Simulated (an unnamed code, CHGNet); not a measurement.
CdIn2O4 (Fd-3m, No. 227, 14 atoms in the primitive cell; start mp-19803): equilibrium lattice constant a of the conventional cubic cell by level of theory

No measured value is used here.

```tsv
level (code)	value (Å)
CHGNet-r²SCAN	9.219
LDA (unnamed code)	9.092
PBE (unnamed code)	9.316
PBE-D3(BJ) (unnamed code)	9.256
PBE-D4 (unnamed code)	9.247
r²SCAN (unnamed code)	9.201
r²SCAN+rVV10 (unnamed code)	9.172
```

CHGNet-r²SCAN, LDA, PBE, PBE-D3(BJ), PBE-D4, r²SCAN, r²SCAN+rVV10: the relaxation could not lower the start's symmetry, so the cell can be a saddle point above a distorted one. The unnamed code's density-functional and Hartree–Fock values are scalar-relativistic unless marked +SOC, with PAW data made under PBE.

Machine-learned potentials (CHGNet-r²SCAN) are trained on DFT data: a solid inside that data is no test of them.

A start named mp-… is a Materials Project structure, which need not be a measured phase.

The unnamed code is a first-principles code.
